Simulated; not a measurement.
Consider the energy change from cell B to cell A (net 1 Al taken out and 1 Cu added, other atoms rearranged). Reaction: cell B + Cu (fcc) → cell A + Al (fcc). Negative: the products are lower in energy.

Cell A: a cell of composition Al131Cu, 2.65 g/cm³, strained in plane, with a, b and their angle held at those of Al (fcc, Fm-3m); spin state with PBE: run without spin, k-point mesh 5×3×2.
```
CELL_PARAMETERS angstrom
      8.08222     0.00000     0.00000
      0.00000    12.77030     0.47467
      0.00000     0.85440    21.86621
ATOMIC_POSITIONS crystal
  Cu 0.00000 0.60429 0.12156
  Al 0.00000 0.30666 0.05581
  Al 0.00000 0.98657 0.00150
  Al 0.19968 0.48193 0.06789
  Al 0.23601 0.15319 0.00298
  Al 0.25104 0.73844 0.13704
  Al 0.25490 0.66416 0.99598
  Al 0.26404 0.25571 0.12650
  Al 0.25027 0.94603 0.08026
  Al 0.00000 0.39926 0.16465
  Al 0.00000 0.10142 0.10361
  Al 0.00000 0.78475 0.06015
  Al 0.00000 0.48133 0.28261
  Al 0.00000 0.18949 0.21594
  Al 0.00000 0.89304 0.16678
  Al 0.24923 0.33421 0.24823
  Al 0.25124 0.04436 0.18976
  Al 0.24950 0.62686 0.31255
  Al 0.25073 0.53981 0.19306
  Al 0.24959 0.12545 0.30569
  Al 0.25016 0.83151 0.25182
  Al 0.00000 0.27193 0.33438
  Al 0.00000 0.97956 0.27871
  Al 0.00000 0.68603 0.22613
  Al 0.00000 0.35906 0.45105
  Al 0.00000 0.06104 0.39135
  Al 0.00000 0.77015 0.34336
  Al 0.25035 0.21414 0.42088
  Al 0.25053 0.91467 0.36816
  Al 0.24870 0.51100 0.48810
  Al 0.25039 0.42130 0.36804
  Al 0.24967 0.00593 0.47875
  Al 0.24960 0.70849 0.43534
  Al 0.00000 0.15641 0.49901
  Al 0.00000 0.84691 0.45959
  Al 0.00000 0.56815 0.40251
  Al 0.00000 0.59391 0.90674
  Al 0.00000 0.29623 0.94168
  Al 0.25746 0.44874 0.94293
  Al 0.24926 0.75038 0.86501
  Al 0.25414 0.25627 0.86816
  Al 0.24934 0.94930 0.92223
  Al 0.00000 0.41798 0.83841
  Al 0.00000 0.10496 0.89600
  Al 0.00000 0.79403 0.94302
  Al 0.00000 0.52901 0.71809
  Al 0.00000 0.21922 0.78214
  Al 0.00000 0.90746 0.83373
  Al 0.25163 0.37385 0.75270
  Al 0.24817 0.06374 0.80893
  Al 0.25066 0.67654 0.68305
  Al 0.25139 0.56246 0.81186
  Al 0.24979 0.18151 0.69476
  Al 0.24992 0.86379 0.74714
  Al 0.00000 0.33181 0.66783
  Al 0.00000 0.02090 0.72348
  Al 0.00000 0.71164 0.77816
  Al 0.00000 0.43567 0.55942
  Al 0.00000 0.14276 0.61645
  Al 0.00000 0.82198 0.65843
  Al 0.25126 0.27978 0.55890
  Al 0.25006 0.98601 0.63684
  Al 0.25045 0.48707 0.63242
  Al 0.24989 0.79500 0.55679
  Al 0.00000 0.95720 0.55838
  Al 0.00000 0.64288 0.58439
  Al 0.50000 0.58903 0.09634
  Al 0.50000 0.39010 0.04435
  Al 0.50000 0.99408 0.00019
  Al 0.80032 0.48193 0.06789
  Al 0.76399 0.15319 0.00298
  Al 0.74896 0.73844 0.13704
  Al 0.74510 0.66416 0.99598
  Al 0.73596 0.25571 0.12650
  Al 0.74973 0.94603 0.08026
  Al 0.50000 0.39792 0.16609
  Al 0.50000 0.11204 0.09703
  Al 0.50000 0.79540 0.05924
  Al 0.50000 0.48211 0.28272
  Al 0.50000 0.18747 0.21809
  Al 0.50000 0.89660 0.16631
  Al 0.75077 0.33421 0.24823
  Al 0.74876 0.04436 0.18976
  Al 0.75050 0.62686 0.31255
  Al 0.74927 0.53981 0.19306
  Al 0.75041 0.12545 0.30569
  Al 0.74984 0.83151 0.25182
  Al 0.50000 0.27231 0.33430
  Al 0.50000 0.97877 0.27933
  Al 0.50000 0.68463 0.22264
  Al 0.50000 0.35897 0.45103
  Al 0.50000 0.06221 0.39143
  Al 0.50000 0.76892 0.34187
  Al 0.74965 0.21414 0.42088
  Al 0.74947 0.91467 0.36816
  Al 0.75130 0.51100 0.48810
  Al 0.74961 0.42130 0.36804
  Al 0.75033 0.00593 0.47875
  Al 0.75040 0.70849 0.43534
  Al 0.50000 0.15648 0.49905
  Al 0.50000 0.84459 0.45990
  Al 0.50000 0.56862 0.40339
  Al 0.50000 0.59784 0.90554
  Al 0.50000 0.27521 0.95274
  Al 0.74254 0.44874 0.94293
  Al 0.75074 0.75038 0.86501
  Al 0.74586 0.25627 0.86816
  Al 0.75066 0.94930 0.92223
  Al 0.50000 0.41222 0.84455
  Al 0.50000 0.10024 0.89171
  Al 0.50000 0.79820 0.94192
  Al 0.50000 0.52665 0.72016
  Al 0.50000 0.21889 0.78054
  Al 0.50000 0.90691 0.83255
  Al 0.74837 0.37385 0.75270
  Al 0.75183 0.06374 0.80893
  Al 0.74934 0.67654 0.68305
  Al 0.74861 0.56246 0.81186
  Al 0.75021 0.18151 0.69476
  Al 0.75008 0.86379 0.74714
  Al 0.50000 0.33159 0.66642
  Al 0.50000 0.02083 0.72360
  Al 0.50000 0.71135 0.77806
  Al 0.50000 0.43825 0.55851
  Al 0.50000 0.14188 0.61642
  Al 0.50000 0.82274 0.65890
  Al 0.74874 0.27978 0.55890
  Al 0.74994 0.98601 0.63684
  Al 0.74955 0.48707 0.63242
  Al 0.75011 0.79500 0.55679
  Al 0.50000 0.95649 0.55818
  Al 0.50000 0.64348 0.58638
```

Cell B: a cell of composition Al132, 2.61 g/cm³, strained in plane, with a, b and their angle held at those of Al (fcc, Fm-3m); spin state with PBE: run without spin, k-point mesh 5×3×2.
```
CELL_PARAMETERS angstrom
      8.08222     0.00000     0.00000
      0.00000    12.77823     0.15012
      0.00000     0.27022    21.91060
ATOMIC_POSITIONS crystal
  Al 0.00000 0.59901 0.09615
  Al 0.00000 0.30879 0.05526
  Al 0.00000 0.99331 0.99972
  Al 0.25000 0.45944 0.06792
  Al 0.25000 0.15580 0.00352
  Al 0.25000 0.74811 0.13513
  Al 0.25000 0.65131 0.99981
  Al 0.25000 0.25301 0.13273
  Al 0.25000 0.95305 0.07946
  Al 0.00000 0.40773 0.16202
  Al 0.00000 0.10689 0.10290
  Al 0.00000 0.80066 0.05871
  Al 0.00000 0.50192 0.27929
  Al 0.00000 0.20157 0.21998
  Al 0.00000 0.90328 0.16701
  Al 0.25000 0.35231 0.24831
  Al 0.25000 0.05258 0.19165
  Al 0.25000 0.64856 0.31055
  Al 0.25000 0.55144 0.18945
  Al 0.25000 0.14742 0.30835
  Al 0.25000 0.84769 0.25169
  Al 0.00000 0.29672 0.33299
  Al 0.00000 0.99843 0.28002
  Al 0.00000 0.69808 0.22071
  Al 0.00000 0.39934 0.44129
  Al 0.00000 0.09311 0.39710
  Al 0.00000 0.79227 0.33798
  Al 0.25000 0.24695 0.42054
  Al 0.25000 0.94699 0.36727
  Al 0.25000 0.54869 0.50019
  Al 0.25000 0.45189 0.36487
  Al 0.25000 0.04420 0.49648
  Al 0.25000 0.74056 0.43208
  Al 0.00000 0.20669 0.50028
  Al 0.00000 0.89121 0.44474
  Al 0.00000 0.60099 0.40385
  Al 0.00000 0.58936 0.90608
  Al 0.00000 0.28783 0.94132
  Al 0.25000 0.44645 0.93752
  Al 0.25000 0.74030 0.86621
  Al 0.25000 0.24573 0.86469
  Al 0.25000 0.94351 0.92157
  Al 0.00000 0.40451 0.83872
  Al 0.00000 0.09578 0.89322
  Al 0.00000 0.79061 0.94279
  Al 0.00000 0.50495 0.71993
  Al 0.00000 0.20105 0.77857
  Al 0.00000 0.89611 0.83355
  Al 0.25000 0.35429 0.75137
  Al 0.25000 0.04764 0.80803
  Al 0.25000 0.65209 0.68806
  Al 0.25000 0.54791 0.81194
  Al 0.25000 0.15236 0.69197
  Al 0.25000 0.84571 0.74863
  Al 0.00000 0.30389 0.66645
  Al 0.00000 0.99895 0.72143
  Al 0.00000 0.69505 0.78007
  Al 0.00000 0.40939 0.55721
  Al 0.00000 0.10422 0.60678
  Al 0.00000 0.79549 0.66128
  Al 0.25000 0.25649 0.57843
  Al 0.25000 0.95427 0.63531
  Al 0.25000 0.45970 0.63379
  Al 0.25000 0.75355 0.56248
  Al 0.00000 0.91217 0.55868
  Al 0.00000 0.61064 0.59392
  Al 0.50000 0.59901 0.09615
  Al 0.50000 0.30879 0.05526
  Al 0.50000 0.99331 0.99972
  Al 0.75000 0.45944 0.06792
  Al 0.75000 0.15580 0.00352
  Al 0.75000 0.74811 0.13513
  Al 0.75000 0.65131 0.99981
  Al 0.75000 0.25301 0.13273
  Al 0.75000 0.95305 0.07946
  Al 0.50000 0.40773 0.16202
  Al 0.50000 0.10689 0.10290
  Al 0.50000 0.80066 0.05871
  Al 0.50000 0.50192 0.27929
  Al 0.50000 0.20157 0.21998
  Al 0.50000 0.90328 0.16701
  Al 0.75000 0.35231 0.24831
  Al 0.75000 0.05258 0.19165
  Al 0.75000 0.64856 0.31055
  Al 0.75000 0.55144 0.18945
  Al 0.75000 0.14742 0.30835
  Al 0.75000 0.84769 0.25169
  Al 0.50000 0.29672 0.33299
  Al 0.50000 0.99843 0.28002
  Al 0.50000 0.69808 0.22071
  Al 0.50000 0.39934 0.44129
  Al 0.50000 0.09311 0.39710
  Al 0.50000 0.79227 0.33798
  Al 0.75000 0.24695 0.42054
  Al 0.75000 0.94699 0.36727
  Al 0.75000 0.54869 0.50019
  Al 0.75000 0.45189 0.36487
  Al 0.75000 0.04420 0.49648
  Al 0.75000 0.74056 0.43208
  Al 0.50000 0.20669 0.50028
  Al 0.50000 0.89121 0.44474
  Al 0.50000 0.60099 0.40385
  Al 0.50000 0.58936 0.90608
  Al 0.50000 0.28783 0.94132
  Al 0.75000 0.44645 0.93752
  Al 0.75000 0.74030 0.86621
  Al 0.75000 0.24573 0.86469
  Al 0.75000 0.94351 0.92157
  Al 0.50000 0.40451 0.83872
  Al 0.50000 0.09578 0.89322
  Al 0.50000 0.79061 0.94279
  Al 0.50000 0.50495 0.71993
  Al 0.50000 0.20105 0.77857
  Al 0.50000 0.89611 0.83355
  Al 0.75000 0.35429 0.75137
  Al 0.75000 0.04764 0.80803
  Al 0.75000 0.65209 0.68806
  Al 0.75000 0.54791 0.81194
  Al 0.75000 0.15236 0.69197
  Al 0.75000 0.84571 0.74863
  Al 0.50000 0.30389 0.66645
  Al 0.50000 0.99895 0.72143
  Al 0.50000 0.69505 0.78007
  Al 0.50000 0.40939 0.55721
  Al 0.50000 0.10422 0.60678
  Al 0.50000 0.79549 0.66128
  Al 0.75000 0.25649 0.57843
  Al 0.75000 0.95427 0.63531
  Al 0.75000 0.45970 0.63379
  Al 0.75000 0.75355 0.56248
  Al 0.50000 0.91217 0.55868
  Al 0.50000 0.61064 0.59392
```

Reference: Al (fcc, Fm-3m), 4 atoms in the cell, the relaxed perfect crystal repeated, atoms not moved again, k-point mesh 5×3×55 on the run's own vectors.

Reference: Cu (fcc, Fm-3m), 1 atom in the cell; spin state with PBE: run without spin, k-point mesh 28×28×28 on the run's own vectors. Conventional cell: a = b = c = 3.6298 Å, α = β = γ = 90.00°.

Plane-wave PAW calculations with the program, its default PAW set, cutoff 420 eV, 500 eV for r2SCAN. The structures are at rest with PBE, within the held lattices; other levels are single points on them. Neutral cells; Fermi-Dirac smearing of at most 0.10 eV in the solids, energies taken to zero width. The lattices are those relaxed with PBE or held as stated, so at other levels the solids can be strained, which adds to the spread. Larger cells are relaxed from a start prepared with the learned potential CHGNet, on a coarser mesh till forces fall under 0.03 eV/Å, which some starts already meet. A dispersion term (D3(BJ), or D4 for r2SCAN) was computed beside these levels and is taken off wherever the name lacks it. The PAW files were made for PBE and serve at the other functionals too. Space groups of crystals are read within 0.01 Å. No zero-point or thermal terms. The structures are the rest points that the relaxations reached, not proven lowest. Values are for these cell sizes. Cell A has symmetry Pm within 0.02 Å and got no random move, so less symmetric positions, which may lie lower, weren't tried. Cell B has symmetry P2/m within 0.02 Å and got no random move, so less symmetric positions, which may lie lower, weren't tried.

Problem. Estimate the value that PBE returns for this input.

Solution. -0.26 eV, for cell B + Cu (fcc) → cell A + Al (fcc).

Problem. List the value at the remaining levels and say how far they part.

Solution. 
| Level | value (eV) | less PBE |
|---|---|---|
| r2SCAN | -0.14 | 0.12 |

The levels shown span 0.12 eV, from PBE (-0.26) to r2SCAN (-0.14).
